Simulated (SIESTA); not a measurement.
Input and output of a self-consistent single point for LaZnGa (P6_3/mmc, 6 atoms in the cell) (SIESTA).

Computed with GGA PBEsol, numerical atomic orbitals DZP, PseudoDojo PBEsol standard norm-conserving potentials (rewritten from UPF to PSML) (SIESTA 5.4.2).

The change in words: lattice scaled by 0.98. Reference geometry:
```yaml
crystal:
  lattice:
    - [4.49206, 0.00000, 0.00000]
    - [-2.24603, 3.89024, 0.00000]
    - [0.00000, 0.00000, 8.04708]
  atoms:
    - { symbol: La, position: [0.00000, 0.00000, 0.50000] }
    - { symbol: La, position: [0.00000, 0.00000, 0.00000] }
    - { symbol: Zn, position: [0.33333, 0.66667, 0.75000] }
    - { symbol: Zn, position: [0.66667, 0.33333, 0.25000] }
    - { symbol: Ga, position: [0.33333, 0.66667, 0.25000] }
    - { symbol: Ga, position: [0.66667, 0.33333, 0.75000] }
```

Reference input (self-consistent single point, DFT, GGA PBEsol, numerical atomic orbitals DZP, PseudoDojo PBEsol standard norm-conserving potentials (rewritten from UPF to PSML)): XC.functional = GGA; XC.authors = PBEsol; potentials = PseudoDojo PBEsol standard; PAO.BasisSize = DZP; PAO.EnergyShift = 0.01 Ry; MeshCutoff = 300 Ry; kgrid.MonkhorstPack = 6 6 3; OccupationFunction = MP; OccupationMPOrder = 0; ElectronicTemperature = 1160.45 K; MaxSCFIterations = 150; SCF.Mixer.Method = Pulay. This run's input differs from it in these lines:

```diff
@@ -11,7 +11,7 @@
 %endblock ChemicalSpeciesLabel
-LatticeConstant              4.492060 Ang
+LatticeConstant              4.402219 Ang
 %block LatticeVectors
      1.000000000    0.000000000    0.000000000
-    -0.500000000    0.866025387    0.000000000
-     0.000000000    0.000000000    1.791400827
+    -0.499999886    0.866025293    0.000000000
+     0.000000000    0.000000000    1.791400655
 %endblock LatticeVectors
@@ -19,8 +19,8 @@
 %block AtomicCoordinatesAndAtomicSpecies
-     0.000000000    0.000000000    7.603388651  1
+     0.000000000    0.000000000    7.451320501  1
      0.000000000    0.000000000    0.000000000  1
-    -0.000004244    4.900992037   11.405082977  2
-     4.244385812    2.450492343    3.801694326  2
-    -0.000004244    4.900992037    3.801694326  3
-     4.244385812    2.450492343   11.405082977  3
+    -0.000003530    4.802971894   11.176980751  2
+     4.159498600    2.401482345    3.725660250  2
+    -0.000003530    4.802971894    3.725660250  3
+     4.159498600    2.401482345   11.176980751  3
 %endblock AtomicCoordinatesAndAtomicSpecies
```

Output (repeated stretches shortened):

```
        iscf     Eharris(eV)        E_KS(eV)     FreeEng(eV)     dDmax    Ef(eV) dHmax(eV)
   scf:    1   -16484.596918   -17125.056188   -17125.112052  2.318180 -1.701599 90.064801
   scf:    2   -17518.783066   -17429.068622   -17429.076032  1.342162 -3.883419 10.439927
   scf:    3   -17431.830778   -17430.539523   -17430.546844  0.083405 -3.924443  7.149187
   scf:    4   -17431.427292   -17431.651697   -17431.661313  0.220063 -4.047911  2.761383
   scf:    5   -17431.915698   -17431.801544   -17431.810546  0.045378 -4.113755  1.720120
   [... 5 lines left out ...]
   scf:   11   -17431.873798   -17431.873807   -17431.882584  0.000591 -4.102023  0.004210
   scf:   12   -17431.873808   -17431.873808   -17431.882585  0.000150 -4.102032  0.002222
   scf:   13   -17431.873806   -17431.873807   -17431.882585  0.000052 -4.102031  0.000144
   scf:   14   -17431.873807   -17431.873807   -17431.882585  0.000002 -4.102035  0.000045
SCF Convergence by DM+H criterion
max |DM_out - DM_in|         :     0.0000022976
max |H_out - H_in|      (eV) :     0.0000449677
SCF cycle converged after 14 iterations

Using DM_out to compute the final energy and forces

siesta: E_KS(eV) =           -17431.8738

siesta: E_KS - E_eggbox =    -17431.8738

siesta: Atomic forces (eV/Ang):
     1   -0.000000   -0.000000   -0.000001
     2   -0.000000   -0.000000    0.000001
     3    0.000261   -0.000151   -0.000000
     4   -0.000262    0.000150   -0.000000
     5    0.000471   -0.000271   -0.000000
     6   -0.000471    0.000272    0.000000
   Tot   -0.000000    0.000000   -0.000000
   Max    0.000471
   Res    0.000207    sqrt( Sum f_i^2 / 3N )
   Max    0.000471    constrained

   [... lines left out ...]
siesta: FreeEng =    -17431.882585
siesta: Cell volume =        132.354355 Ang**3
siesta:           8.59623695          8.60492440  kBar
   [... lines left out ...]
              1.998   2.005   2.007   2.005   1.998   0.288   0.144   0.122

              0.144   0.288

mulliken: Qtot =       88.000

Mulliken Atomic Populations:
Atom #   charge [q] valence [e]  Species
     1     0.717133   10.282867  La
     2     0.717133   10.282867  La
     3     1.033410   18.966590  Zn
     4     1.033410   18.966590  Zn
     5    -1.750542   14.750542  Ga
     6    -1.750543   14.750543  Ga
 Total     0.000000
```

The run converged in 14 iterations. Against the reference run the free energy falls by 15.2 meV/atom and the pressure goes from -3.06 to 0.86 GPa. At the same MeshCutoff the smaller cell gets a coarser real-space mesh (40 × 40 × 90 points against 48 × 48 × 90), so part of the energy difference can come from the mesh.

The starting cell comes from a database of computed structures (which also holds hypothetical and non-ambient phases and stackings), without a prior relaxation at this level. For this run, on top of that: lattice scaled by 0.98. Values carry the incompleteness of an atom-centred basis.

Cost on one core of a shared machine: roughly 50 s.
